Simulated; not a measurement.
Band offset of AlP/GaP (001) on AlP by the potential line-up, from a (001) superlattice of 6 double layers of AlP and 6 of GaP (both in the zinc blende type), in-plane lattice that of AlP strained by +1 %; the cell holds Al6P12Ga6. Offsets are the edge of GaP less that of AlP.

Levels used, each named beside its values: PBE (plane waves to 420 eV, PAW); HSE06 (plane waves to 420 eV, PAW); HSE06 with spin-orbit coupling (plane waves to 420 eV, PAW). Geometries and values that name no level are of the first. Values not marked SOC have no spin–orbit coupling; PBE gaps are too small against experiment. Its k-point mesh 6×6×1, Fermi–Dirac width 0.01 eV. HSE06 ran on meshes of its own (4×4×1, 5×5×4, 4×4×3); its edges and gaps are taken over the mesh and over extra points off it, mostly where PBE has its edges.

```csv
quantity (eV),AlP,GaP
valence edge over the bulk's mean potential (HSE06),2.182,2.901
conduction edge over the same (HSE06),4.384,5.101
```

In the superlattice the mean electrostatic potential energy in GaP lies -0.193 eV against that in AlP (PBE).

**Question.** Work out the offsets and the type of alignment.

**Answer.** Valence: 2.901 − (2.182) + (-0.193) = +0.53 eV. Conduction: 5.101 − (4.384) + (-0.193) = +0.52 eV. The junction is type II (staggered).
